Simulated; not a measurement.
Surface energy of the (11-21) surface of hcp Zr in its 1x1 cell, outermost plane spacing 0.77 Å in the ideal cut, worked from total energies, which count from the potentials' own zero.

Level of theory: PBEsol, at the PBE geometry (plane waves to 420 eV, PAW).

Model: 14-atom slab, 10.0 Å thick at the start (thin: gaps and levels are the slab's own), 8x7x1 mesh, Fermi-Dirac 0.1 eV, dipole correction, single point; on the structure that PBE left under its start's symmetry; no spin, no spin-orbit, no U.

```json
[
 {"quantity": "slab, Zr14", "value": "-57793.5175 eV"},
 {"quantity": "bulk cell, Zr2, on the slab's in-plane mesh", "value": "-8257.2481 eV"},
 {"quantity": "area of one face", "value": "30.328 Å²"}
]
```

Task: What surface energy follows, as the mean over the slab's two faces?

Result: the slab holds N = 7 bulk cells, so E(slab) − N·E(bulk) = 7.219 eV. Divided by 2A = 60.66 Å² this is 119.0 meV/Å², and with 1 eV/Å² = 16.02 J/m², γ = 1.91 J/m².
